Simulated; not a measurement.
Candidates: A. CaS (Fm-3m) (64 sites, 2×2×2 shifted; Na moves farthest, 2.85 Å); B. wurtzite GaN (72 sites, 2×2×2 shifted along c; Na moves farthest, 3.22 Å); C. monoclinic HfO2 (96 sites, 2×2×2 shifted; Na moves farthest, 1.32 Å); D. polar orthorhombic HfO2 (96 sites, 2×2×2 shifted; Na moves farthest, 3.12 Å); E. rock-salt NaCl (64 sites, 2×2×2 shifted; Na moves farthest, 2.83 Å). The numbers are results of PBE, PAW (plane waves to 420 eV), not measurements.

Each figure is the lowest single hop between equivalent sites among the routes that converged and passed our checks, counted from the lowest site run. It need not be the barrier to long-range diffusion, and untried routes may lie lower. Climbing-image NEB, static nuclei, fixed cells, no finite-size correction; on the finer meshes named, energies are single points at the band's geometries. Saddle orders were checked for a part of the study's bands only and are not shown. Charge states are imposed. Spin-orbit coupling is left out.

Question: Rank these hosts by the lowest hop barrier of interstitial Na, charge +1, lowest first.

Answer: C (0.099 eV), E (0.45 eV), A (1.15 eV), D (1.56 eV), B (1.70 eV)
